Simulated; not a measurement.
Neutral impurities on the Al site of fcc Al: relaxed bond lengths against the impurity's covalent radius (Cordero's table). Calculation: PBE, PAW (plane waves to 420 eV). Details: 108-site cell; 4×4×4 shifted k-points; no spin–orbit coupling; no Hubbard U; not converged in cell size; the relaxation kept the symmetry of the starting site.

```
impurity  x: covalent radius (Å)  y: mean distance to the nearest shell of neighbours (Å)
--------  ----------------------  -------------------------------------------------------
Si                          1.11                                                     2.84
Cu                          1.32                                                     2.81
Au                          1.36                                                     2.87
Ti                          1.60                                                     2.82
Hf                          1.75                                                     2.88
Nb                          1.64                                                        ?
```

Task: Fit a straight line to the 5 complete rows and predict the last.

Result: Means: x = 1.428, y = 2.844; Sxx = 0.2507, Sxy = 0.0106. Slope 0.0106 / 0.2507 = 0.04, and with this rounded slope the intercept is 2.844 − 0.04 × 1.428 = 2.79 Å; the rows scatter by 0.03 Å about the line, and R² = 0.12, a weak trend. Rough prediction from these rounded coefficients, whose last digit the rounding can shift: 2.79 + 0.04 × 1.64 = 2.86 Å. The calculation gave 2.83 Å, slightly below the line, within its scatter.
